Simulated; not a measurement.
Start of a relaxation of ZrS2 on CaF2-ML (ZrS2 octahedral (1T); with F of the lower layer towards S of the upper; CaF2-ML a predicted or substrate-bound sheet, here free; layers strained to one cell):

```yaml
crystal:
  lattice:
    - [3.59184, 0.00000, 0.00000]
    - [-1.79592, 3.11062, 0.00000]
    - [0.00000, 0.00000, 25.90000]
  atoms:
    - { symbol: F, position: [0.66667, 0.33333, 0.34749] }
    - { symbol: Ca, position: [0.00000, 0.00000, 0.38417] }
    - { symbol: F, position: [0.33333, 0.66667, 0.42085] }
    - { symbol: S, position: [0.00000, 0.00000, 0.54054] }
    - { symbol: Zr, position: [0.66667, 0.33333, 0.59653] }
    - { symbol: S, position: [0.33333, 0.66667, 0.65251] }
```

The numbers are results of PBE (plane waves to 420 eV, PAW), not measurements. Spin–orbit coupling is left out. Its k-point mesh 9×9×1, Fermi–Dirac width 0.01 eV. A dipole correction is on.

Without a dispersion term the force test is met over a range of spacings. Held fixed: the whole cell; free forces relaxed under 0.012 eV/Å.

Problem. What does it relax into, and how much energy is released?

Solution. The energy falls by 0.024 eV, and the end has space group P3m1, which the start had and the run cannot lower; the largest move of an atom within the cell is 0.217 Å (S6).

```yaml
crystal:
  lattice:
    - [3.59184, 0.00000, 0.00000]
    - [-1.79592, 3.11062, 0.00000]
    - [0.00000, 0.00000, 25.90000]
  atoms:
    - { symbol: F, position: [0.66667, 0.33333, 0.34014] }
    - { symbol: Ca, position: [0.00000, 0.00000, 0.37739] }
    - { symbol: F, position: [0.33333, 0.66667, 0.41461] }
    - { symbol: S, position: [0.00000, 0.00000, 0.54572] }
    - { symbol: Zr, position: [0.66667, 0.33333, 0.60332] }
    - { symbol: S, position: [0.33333, 0.66667, 0.66090] }
```
